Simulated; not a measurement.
Levels about the gap of amorphous Si$_{24}$O$_{56}$B$_{2}$P$_{2}$ (84 atoms in a cell of 1250 Å³, 2.20 g/cm³; zone centre alone, so wide bands show as single levels with stretches between that a denser mesh fills), at the geometry that PBE relaxed, where it gives 0.7 GPa on a denser mesh. The participation number counts the atoms over which a state spreads; weights are charges in smoothed Voronoi cells. The levels come from a single point, so bond lengths are those of that geometry. Method of the levels: PBE, scalar-relativistic without spin-orbit coupling. Sampling: the zone centre alone; Fermi-Dirac width 0.02 eV; no spin polarisation. At PBE the levels at the filled edge of the gap are localised (band-tail or defect states), and the nearest spread-out levels lie 5.5 eV apart at the zone centre.

A CHGNet melt-quench gave the starting glass, which DFT then relaxed. O atoms were pushed apart under 1.9 Å during the dynamics, to hinder bonds among them. The hot cell started wider than the set density and was brought back towards it in steps. It is the lowest in DFT energy of 2 quenches. It is a model cell: composition and starting density were chosen by hand, and all elements were melted together. No dispersion term was used. Its density started from a set value of 2.20 and ended at 2.20 g/cm³. Cooling (nominally 400 K/ps over its main leg) ran many orders faster than in experiment, which tends to leave more defects and strain. A cell of this size samples the disorder only roughly. The volume was held where the preparation left it, at a PBE pressure of 0.7 GPa. Stress components on the final sampling reach 1.9 GPa.

```json
[
 {"E - E(highest filled), eV": "-2.42", "filling": "filled", "participation number": "12.7", "largest on": "O, 2 neighbours", "weight O": "0.95", "weight Si": "0.04", "weight B": "0.01", "weight P": "0.00"},
 {"E - E(highest filled), eV": "-2.38", "filling": "filled", "participation number": "12.3", "largest on": "O, 2 neighbours", "weight O": "0.95", "weight Si": "0.05", "weight B": "0.00", "weight P": "0.00"},
 {"E - E(highest filled), eV": "-2.22", "filling": "filled", "participation number": "3.9", "largest on": "O, 1 neighbours", "weight O": "0.89", "weight Si": "0.02", "weight B": "0.09", "weight P": "0.00"},
 {"E - E(highest filled), eV": "-2.02", "filling": "filled", "participation number": "3.4", "largest on": "O, 2 neighbours", "weight O": "0.96", "weight Si": "0.04", "weight B": "0.00", "weight P": "0.00"},
 {"E - E(highest filled), eV": "-1.59", "filling": "filled", "participation number": "2.0", "largest on": "O, 1 neighbours", "weight O": "0.89", "weight Si": "0.11", "weight B": "0.00", "weight P": "0.00"},
 {"E - E(highest filled), eV": "-0.10", "filling": "filled", "participation number": "1.5", "largest on": "O, 1 neighbours", "weight O": "0.92", "weight Si": "0.07", "weight B": "0.00", "weight P": "0.00"},
 {"E - E(highest filled), eV": "0.00", "filling": "filled", "participation number": "1.4", "largest on": "O, 1 neighbours", "weight O": "0.93", "weight Si": "0.07", "weight B": "0.00", "weight P": "0.00"},
 {"E - E(highest filled), eV": "2.90", "filling": "empty", "participation number": "73.6", "largest on": "O, 2 neighbours", "weight O": "0.70", "weight Si": "0.25", "weight B": "0.03", "weight P": "0.02"},
 {"E - E(highest filled), eV": "4.31", "filling": "empty", "participation number": "41.9", "largest on": "Si, 4 neighbours", "weight O": "0.62", "weight Si": "0.28", "weight B": "0.06", "weight P": "0.04"},
 {"E - E(highest filled), eV": "4.39", "filling": "empty", "participation number": "39.9", "largest on": "Si, 4 neighbours", "weight O": "0.66", "weight Si": "0.30", "weight B": "0.01", "weight P": "0.02"},
 {"E - E(highest filled), eV": "4.48", "filling": "empty", "participation number": "50.7", "largest on": "O, 2 neighbours", "weight O": "0.65", "weight Si": "0.28", "weight B": "0.05", "weight P": "0.03"},
 {"E - E(highest filled), eV": "4.63", "filling": "empty", "participation number": "33.5", "largest on": "B, 3 neighbours", "weight O": "0.60", "weight Si": "0.28", "weight B": "0.12", "weight P": "0.01"},
 {"E - E(highest filled), eV": "4.74", "filling": "empty", "participation number": "18.7", "largest on": "B, 3 neighbours", "weight O": "0.56", "weight Si": "0.21", "weight B": "0.21", "weight P": "0.01"},
 {"E - E(highest filled), eV": "4.84", "filling": "empty", "participation number": "53.6", "largest on": "O, 2 neighbours", "weight O": "0.70", "weight Si": "0.25", "weight B": "0.03", "weight P": "0.02"}
]
```

Most localised among these is the filled level at +0.00 eV, on a O atom, which has 1 neighbours (Si 1.55 Å).
